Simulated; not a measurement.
BeTe: response to strain

The reference is BeTe in the zinc blende structure (space group F-43m, No. 216).

```
CELL_PARAMETERS angstrom
      0.00000     2.83183     2.83183
      2.83183     0.00000     2.83183
      2.83183     2.83183     0.00000
ATOMIC_POSITIONS crystal
  Te 0.75000 0.75000 0.75000
  Be 0.00000 0.00000 0.00000
```

Cartesian axes are those of the cell as printed.

Strains are applied to the cell and any free atomic positions relax; under biaxial strain the out-of-plane vector relaxes too; under stress the whole cell relaxes.

Levels (PAW): PBE (420 eV, spin-orbit coupling left out); PBEsol (420 eV, no SOC).

The base cell above is that of PBE; each level relaxes its own structures.

| case | smallest direct gap, PBE | smallest direct gap, PBEsol |
|---|---|---|
| biaxial strain +1.02 %, plane normal [001], relaxed out of plane | 3.55 eV | 3.53 eV |
| biaxial strain +4.51 %, plane normal [001], relaxed out of plane | 3.07 eV | 3.20 eV |
| biaxial strain −0.90 %, plane normal [111], relaxed out of plane | 3.48 eV | 3.45 eV |
| biaxial strain +0.55 %, plane normal [111], relaxed out of plane | 3.56 eV | 3.55 eV |
| uniaxial strain ε_yy = +5.81 % | 3.18 eV | 3.30 eV |
| uniaxial stress, 1 GPa tension along x | 3.60 eV | 3.57 eV |
| uniaxial stress, 1 GPa compression along x | 3.56 eV | 3.52 eV |
| uniaxial stress, 8 GPa tension along z | 2.98 eV | 3.10 eV |
| tensor shear ε_xy = +0.47 % | 3.56 eV | 3.52 eV |
| strain tensor (xx, yy, zz, yz, xz, xy) = (+0.04, +0.55, −1.71, +0.38, −0.39, +0.12) % | 3.48 eV | 3.45 eV |
| strain tensor (xx, yy, zz, yz, xz, xy) = (−1.33, −0.99, −0.34, +0.82, +0.27, +1.22) % | 3.26 eV | 3.23 eV |
| tensor shear ε_yz = −3.44 % | 2.88 eV | 2.87 eV |

The two levels differ by at most about 0.13 eV. They disagree on the order of strain tensor (xx, yy, zz, yz, xz, xy) = (−1.33, −0.99, −0.34, +0.82, +0.27, +1.22) % and uniaxial strain ε_yy = +5.81 %.

Spin-orbit coupling, missing from the scalar runs, can matter with Te. Beyond what the load breaks, stability against distortions was not tested.
